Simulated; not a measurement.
A bare LiF wire along [100], square section, 50 atoms a period, stretched and compressed along its axis from its relaxed period of 3.895 Å, atoms relaxed at each length.

Level of theory: PBE (plane waves to 420 eV, PAW). Mesh 1×1×8. No spin polarisation. It repeats along c; a and b span vacuum. An idealised model, cut from the bulk lattice. Symmetry and one short period hold its shape; lower forms weren't sought. Buckling under compression is shut out by symmetry and the short period. Energies are free energies at a Fermi–Dirac width of 0.02 eV, from the unstrained cell.

```csv
strain (%),energy (meV a period),axial force (nN),PBE gap (eV)
-3.0,+164,-4.88,6.82
-1.5,+38,-2.20,6.79
0.0,0,-0.01,6.77
+1.5,+36,+1.82,6.75
+3.0,___,___,___
+6.0,___,___,___
```

Q: What belongs in the gaps?

A: 
- +6.0, energy (meV a period): +458
- +6.0, axial force (nN): +5.54
- +6.0, PBE gap (eV): 6.69
- +3.0, energy (meV a period): +129
- +3.0, axial force (nN): +3.28
- +3.0, PBE gap (eV): 6.73
